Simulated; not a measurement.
Surface energy of the (21-31) surface of hcp Be in its 1x1 cell, outermost plane spacing 0.12 Å in the ideal cut, worked from total energies, which count from the potentials' own zero.

Method: PBE (plane waves to 420 eV, PAW).

Set-up: 30 atoms, 10.3 Å thick at the start (thin: gaps and levels are the slab's own); mesh 9x7x1; 0.1 eV smearing; dipole correction on; all atoms relaxed; start symmetry kept, larger cells not searched; no spin, no spin-orbit, no U.

```
quantity                                             value
-------------------------------------------  -------------
slab, Be30                                   -2776.6167 eV
bulk cell, Be2, on the slab's in-plane mesh   -185.5285 eV
area of one face                                 21.810 Å²
```

Q: What surface energy follows, as the mean over the slab's two faces?

A: the slab holds N = 15 bulk cells, so E(slab) − N·E(bulk) = 6.311 eV. Divided by 2A = 43.62 Å² this is 144.7 meV/Å², and with 1 eV/Å² = 16.02 J/m², γ = 2.32 J/m².
